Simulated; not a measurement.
We look at the energy change from cell B to cell A (2 Ba replaced by K, 2 O replaced by F). Reaction: cell B + 2 K (bcc) + F2 (gas) → cell A + 2 Ba (bcc) + O2 (gas). The sign is products less reactants.

Cell A: a cell of composition K2Ba10Ti12O34F2, 5.40 g/cm³, strained in plane, with a, b and their angle held at those of BaTiO3 (P4mm); spin state with PBE: run without spin, k-point mesh 5×5×1.
```yaml
crystal:
  lattice:
    - [5.79080, -0.08941, 0.00063]
    - [-2.97284, 4.97027, -0.00067]
    - [-0.00491, 0.00261, 28.13431]
  atoms:
    - { symbol: K, position: [0.98219, 0.01118, 0.99996] }
    - { symbol: F, position: [0.46654, 0.98691, 0.99998] }
    - { symbol: O, position: [0.92304, 0.45069, 0.00001] }
    - { symbol: O, position: [0.49148, 0.46038, 0.99999] }
    - { symbol: Ti, position: [0.65386, 0.36213, 0.04926] }
    - { symbol: Ba, position: [0.31607, 0.67823, 0.07936] }
    - { symbol: O, position: [0.81890, 0.66728, 0.08492] }
    - { symbol: O, position: [0.32072, 0.16412, 0.08582] }
    - { symbol: O, position: [0.82166, 0.16844, 0.08641] }
    - { symbol: Ti, position: [0.98216, 0.02930, 0.12528] }
    - { symbol: Ba, position: [0.65541, 0.34431, 0.16982] }
    - { symbol: O, position: [0.15997, 0.32731, 0.16651] }
    - { symbol: O, position: [0.66850, 0.83382, 0.16678] }
    - { symbol: O, position: [0.17472, 0.82111, 0.16847] }
    - { symbol: Ti, position: [0.32770, 0.67759, 0.20810] }
    - { symbol: Ba, position: [0.00000, 0.00000, 0.25000] }
    - { symbol: O, position: [0.50000, 0.00000, 0.25000] }
    - { symbol: O, position: [0.00000, 0.50000, 0.25000] }
    - { symbol: O, position: [0.50000, 0.50000, 0.25000] }
    - { symbol: Ti, position: [0.67230, 0.32241, 0.29190] }
    - { symbol: Ba, position: [0.34459, 0.65569, 0.33018] }
    - { symbol: O, position: [0.84003, 0.67269, 0.33349] }
    - { symbol: O, position: [0.33150, 0.16618, 0.33322] }
    - { symbol: O, position: [0.82528, 0.17889, 0.33153] }
    - { symbol: Ti, position: [0.01784, 0.97070, 0.37472] }
    - { symbol: Ba, position: [0.68393, 0.32177, 0.42064] }
    - { symbol: O, position: [0.18110, 0.33272, 0.41508] }
    - { symbol: O, position: [0.67928, 0.83588, 0.41418] }
    - { symbol: O, position: [0.17834, 0.83156, 0.41359] }
    - { symbol: Ti, position: [0.34614, 0.63787, 0.45074] }
    - { symbol: K, position: [0.01781, 0.98882, 0.50004] }
    - { symbol: F, position: [0.53346, 0.01309, 0.50002] }
    - { symbol: O, position: [0.07696, 0.54931, 0.49999] }
    - { symbol: O, position: [0.50852, 0.53962, 0.50001] }
    - { symbol: Ti, position: [0.34615, 0.63808, 0.54932] }
    - { symbol: Ba, position: [0.68389, 0.32192, 0.57931] }
    - { symbol: O, position: [0.18091, 0.33255, 0.58488] }
    - { symbol: O, position: [0.67895, 0.83577, 0.58582] }
    - { symbol: O, position: [0.17820, 0.83142, 0.58640] }
    - { symbol: Ti, position: [0.01790, 0.97079, 0.62531] }
    - { symbol: Ba, position: [0.34454, 0.65550, 0.66983] }
    - { symbol: O, position: [0.84003, 0.67263, 0.66649] }
    - { symbol: O, position: [0.33165, 0.16624, 0.66675] }
    - { symbol: O, position: [0.82539, 0.17871, 0.66846] }
    - { symbol: Ti, position: [0.67240, 0.32221, 0.70805] }
    - { symbol: Ba, position: [0.00000, 0.00000, 0.75000] }
    - { symbol: O, position: [0.50000, 0.00000, 0.75000] }
    - { symbol: O, position: [0.00000, 0.50000, 0.75000] }
    - { symbol: O, position: [0.50000, 0.50000, 0.75000] }
    - { symbol: Ti, position: [0.32760, 0.67779, 0.79195] }
    - { symbol: Ba, position: [0.65546, 0.34450, 0.83017] }
    - { symbol: O, position: [0.15997, 0.32737, 0.83351] }
    - { symbol: O, position: [0.66835, 0.83376, 0.83325] }
    - { symbol: O, position: [0.17461, 0.82129, 0.83154] }
    - { symbol: Ti, position: [0.98210, 0.02921, 0.87469] }
    - { symbol: Ba, position: [0.31611, 0.67808, 0.92069] }
    - { symbol: O, position: [0.81909, 0.66745, 0.91512] }
    - { symbol: O, position: [0.32105, 0.16423, 0.91418] }
    - { symbol: O, position: [0.82180, 0.16858, 0.91360] }
    - { symbol: Ti, position: [0.65385, 0.36192, 0.95068] }
```

Cell B: a cell of composition Ba12Ti12O36, 5.79 g/cm³, strained in plane, with a, b and their angle held at those of BaTiO3 (P4mm); spin state with PBE: run without spin, k-point mesh 5×5×1.
```yaml
crystal:
  lattice:
    - [5.79079, -0.08941, -0.01270]
    - [-2.97282, 4.97026, 0.01270]
    - [-0.06902, 0.03985, 28.14367]
  atoms:
    - { symbol: Ba, position: [0.99118, 0.00882, 0.99954] }
    - { symbol: O, position: [0.50054, 0.04347, 0.99867] }
    - { symbol: O, position: [0.95653, 0.49946, 0.99867] }
    - { symbol: O, position: [0.50425, 0.49575, 0.00246] }
    - { symbol: Ti, position: [0.64007, 0.35993, 0.04743] }
    - { symbol: Ba, position: [0.31530, 0.68470, 0.07924] }
    - { symbol: O, position: [0.82890, 0.67549, 0.08531] }
    - { symbol: O, position: [0.32451, 0.17110, 0.08531] }
    - { symbol: O, position: [0.83046, 0.16954, 0.08505] }
    - { symbol: Ti, position: [0.97560, 0.02440, 0.12599] }
    - { symbol: Ba, position: [0.65441, 0.34559, 0.16921] }
    - { symbol: O, position: [0.16170, 0.33133, 0.16666] }
    - { symbol: O, position: [0.66867, 0.83830, 0.16666] }
    - { symbol: O, position: [0.17457, 0.82543, 0.16893] }
    - { symbol: Ti, position: [0.32410, 0.67590, 0.20828] }
    - { symbol: Ba, position: [0.00000, 0.00000, 0.25000] }
    - { symbol: O, position: [0.50000, 0.00000, 0.25000] }
    - { symbol: O, position: [0.00000, 0.50000, 0.25000] }
    - { symbol: O, position: [0.50000, 0.50000, 0.25000] }
    - { symbol: Ti, position: [0.67590, 0.32410, 0.29172] }
    - { symbol: Ba, position: [0.34559, 0.65441, 0.33079] }
    - { symbol: O, position: [0.83830, 0.66867, 0.33334] }
    - { symbol: O, position: [0.33133, 0.16170, 0.33334] }
    - { symbol: O, position: [0.82543, 0.17457, 0.33107] }
    - { symbol: Ti, position: [0.02440, 0.97560, 0.37401] }
    - { symbol: Ba, position: [0.68470, 0.31530, 0.42076] }
    - { symbol: O, position: [0.17110, 0.32451, 0.41469] }
    - { symbol: O, position: [0.67549, 0.82890, 0.41469] }
    - { symbol: O, position: [0.16954, 0.83046, 0.41495] }
    - { symbol: Ti, position: [0.35993, 0.64007, 0.45257] }
    - { symbol: Ba, position: [0.00882, 0.99118, 0.50046] }
    - { symbol: O, position: [0.49946, 0.95653, 0.50133] }
    - { symbol: O, position: [0.04347, 0.50054, 0.50133] }
    - { symbol: O, position: [0.49575, 0.50425, 0.49754] }
    - { symbol: Ti, position: [0.32721, 0.67279, 0.54781] }
    - { symbol: Ba, position: [0.66454, 0.33546, 0.57955] }
    - { symbol: O, position: [0.17477, 0.31957, 0.58563] }
    - { symbol: O, position: [0.68043, 0.82523, 0.58563] }
    - { symbol: O, position: [0.17676, 0.82324, 0.58503] }
    - { symbol: Ti, position: [0.98985, 0.01015, 0.62701] }
    - { symbol: Ba, position: [0.32907, 0.67093, 0.66906] }
    - { symbol: O, position: [0.83525, 0.65727, 0.66813] }
    - { symbol: O, position: [0.34273, 0.16475, 0.66813] }
    - { symbol: O, position: [0.84187, 0.15813, 0.66626] }
    - { symbol: Ti, position: [0.65948, 0.34052, 0.70858] }
    - { symbol: Ba, position: [0.00000, 0.00000, 0.75000] }
    - { symbol: O, position: [0.50000, 0.00000, 0.75000] }
    - { symbol: O, position: [0.00000, 0.50000, 0.75000] }
    - { symbol: O, position: [0.50000, 0.50000, 0.75000] }
    - { symbol: Ti, position: [0.34052, 0.65948, 0.79142] }
    - { symbol: Ba, position: [0.67093, 0.32907, 0.83094] }
    - { symbol: O, position: [0.16475, 0.34273, 0.83187] }
    - { symbol: O, position: [0.65727, 0.83525, 0.83187] }
    - { symbol: O, position: [0.15813, 0.84187, 0.83374] }
    - { symbol: Ti, position: [0.01015, 0.98985, 0.87299] }
    - { symbol: Ba, position: [0.33546, 0.66454, 0.92045] }
    - { symbol: O, position: [0.82523, 0.68043, 0.91437] }
    - { symbol: O, position: [0.31957, 0.17477, 0.91437] }
    - { symbol: O, position: [0.82324, 0.17676, 0.91497] }
    - { symbol: Ti, position: [0.67279, 0.32721, 0.95219] }
```

Reference: Ba (bcc, Im-3m), 1 atom in the cell, k-point mesh 18×18×18 on the run's own vectors. Conventional cell: a = b = c = 5.020 Å, α = β = γ = 90.00°.

Reference: K (bcc, Im-3m), 1 atom in the cell, k-point mesh 16×16×16 on the run's own vectors. Conventional cell: a = b = c = 5.2793 Å, α = β = γ = 90.00°.

Reference: an isolated O2 molecule (triplet) in a box of 11 × 11 × 13 Å.

Reference: an isolated F2 molecule (singlet) in a box of 11 × 11 × 13 Å.

Computed with an electronic-structure code (plane waves, PAW), the program's default PAW set, cutoff 420 eV, 500 eV for r2SCAN. The structures are at rest with PBE, within the held lattices; other levels are single points on them. HSE06 runs on coarser k-point meshes, mended by the PBE difference between the two meshes. Some cells are metallic or hold partly filled levels, where a hybrid on a coarse mesh is less sure. Neutral cells; Fermi-Dirac smearing of at most 0.10 eV in the solids, energies taken to zero width. The lattices are those relaxed with PBE or held as stated, so at other levels the solids can be strained, which adds to the spread. Larger cells are relaxed from a start prepared with the learned potential CHGNet, on a coarser mesh till forces fall under 0.03 eV/Å, which some starts already meet. A dispersion term (D3(BJ), or D4 for r2SCAN) was computed beside these levels and is taken off wherever the name lacks it. Static lattices, no vibrational contributions. The structures are the rest points that the relaxations reached, not proven lowest. The runs are scalar-relativistic, without spin-orbit coupling. No correction for cell size. Cell A has symmetry P2₁/m within 0.02 Å and got no random move, so less symmetric positions, which may lie lower, weren't tried. Cell B has symmetry C2/m within 0.02 Å and got no random move. It is twinned BaTiO3 with opposed Ti shifts and no net polarization, not the polar P4mm phase, which is expected to lie lower. Both cells hold two twin boundaries, where the stacking of the Ba layers reverses and Ti-centred octahedra share faces. In cell A, K and F sit in these boundary layers. So the value is for substitution at twin boundaries, not in untwinned ferroelectric BaTiO3.

Task: What is the computed value (r2SCAN)?

Result: 2.09 eV, for cell B + 2 K (bcc) + F2 (gas) → cell A + 2 Ba (bcc) + O2 (gas).

Task: How does the value move with the functional?

Result: 
```
Method  value (eV)  less r2SCAN
------  ----------  -----------
PBE           1.76        -0.33
HSE06         1.90        -0.19
```

The levels shown span 0.33 eV, from PBE (1.76) to r2SCAN (2.09).

The program is an electronic-structure code.
